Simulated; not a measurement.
Consider the formation energy of HC24 (P1) from the elements. Reaction: 24 C (graphite) + 1/2 H2 (gas) → HC24 (P1). A negative value means that the right-hand side lies lower. The value is per atom of the solid.

HC24 (P1), 25 atoms in the cell; this is a structure built by hand that this text hasn't matched to a measured one, k-point mesh 7×5×5 on the run's own vectors.
```
CELL_PARAMETERS angstrom
      4.93997    -0.00057     0.00049
     -1.23573     6.41739    -0.00943
      0.00066    -0.00977     6.82550
ATOMIC_POSITIONS crystal
  C  0.89501 0.05126 0.03961
  C  0.66819 0.16472 0.99634
  C  0.11386 0.94461 0.50933
  C  0.16945 0.16699 0.50891
  C  0.39550 0.05297 0.99542
  C  0.17857 0.16492 0.99595
  C  0.61354 0.94459 0.50915
  C  0.66909 0.16701 0.50888
  C  0.22970 0.38346 0.98989
  C  0.00610 0.49466 0.99263
  C  0.44708 0.27813 0.50710
  C  0.50259 0.50027 0.50606
  C  0.72689 0.38404 0.99036
  C  0.50596 0.49509 0.98610
  C  0.94707 0.27818 0.50798
  C  0.00262 0.50035 0.50662
  C  0.56202 0.71750 0.99323
  C  0.33965 0.82822 0.99895
  C  0.78033 0.61125 0.50655
  C  0.83585 0.83340 0.50903
  C  0.06127 0.71602 0.99624
  C  0.83787 0.82315 0.99951
  C  0.28042 0.61135 0.50640
  C  0.33592 0.83342 0.50822
  H  0.89547 0.05446 0.20425
```

C (graphite, P6₃/mmc), 4 atoms in the cell, k-point mesh 18×18×6 on the run's own vectors. Conventional cell: a = b = 2.4650 Å, c = 6.7419 Å, α = β = 90.00°, γ = 120.00°.

An isolated H2 molecule (singlet) in a box of 11 × 11 × 13 Å.

All numbers come from an electronic-structure code, plane waves with PAW, the program's default PAW set, cutoff 420 eV, 500 eV for r2SCAN. The structures are at rest with PBE+D3(BJ); other levels are single points on them. Neutral cells; Fermi-Dirac smearing of at most 0.05 eV in the solids, energies taken to zero width. The lattices are those relaxed with PBE+D3(BJ), so at other levels the solids can be strained, which adds to the spread. Larger cells are relaxed from a start prepared with the learned potential CHGNet, on a coarser mesh till forces fall under 0.03 eV/Å, which some starts already meet. A dispersion term (D3(BJ), or D4 for r2SCAN) was computed beside these levels and is taken off wherever the name lacks it. No starting moments were set for HC24, which has an odd number of electrons: hydrogen bound to a graphite layer can leave an unpaired spin, and a lower magnetic state isn't ruled out. No zero-point or thermal terms. The structures are the rest points that the relaxations reached, not proven lowest.

### Question
What value does r2SCAN give?

### Answer
0.07 eV/atom, for 24 C (graphite) + 1/2 H2 (gas) → HC24 (P1).

### Question
What do the other levels give, and how wide is the spread?

### Answer
| Level | value (eV/atom) | less r2SCAN |
|---|---|---|
| PBE | 0.06 | -0.01 |
| r2SCAN+D4 | 0.07 | 0.00 |

The levels shown span only 0.01 eV/atom, too little to tell them apart.
